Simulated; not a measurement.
A calculation on LaBr3 (P6₃/m, No. 176) returned lattice constant a 8.146 Å, lattice parameter c 4.503 Å, equilibrium volume per atom 32.34 Å³/atom.

For reference: equilibrium volume per atom 30.98 Å³/atom (measured, temperature not stated, not corrected to a static lattice, from a published cell, pressure not stated; literature value).

Which level of theory produced these numbers?
A. PBE-D3(BJ)
B. r²SCAN
C. PBE+SOC
D. r²SCAN+rVV10

C, PBE+SOC

The others give: r²SCAN 8.073 Å, 4.514 Å, 31.85 Å³/atom; r²SCAN+rVV10 7.967 Å, 4.506 Å, 30.96 Å³/atom; PBE-D3(BJ) 7.937 Å, 4.492 Å, 30.63 Å³/atom.

Unless a cell is named, each level is at its own relaxed cell (PBE+SOC 32.32, PBE-D3(BJ) 30.63, r²SCAN 31.84, r²SCAN+rVV10 30.96 Å³/atom).

The program's density-functional and Hartree–Fock values are scalar-relativistic unless marked +SOC, with PAW data made under PBE.
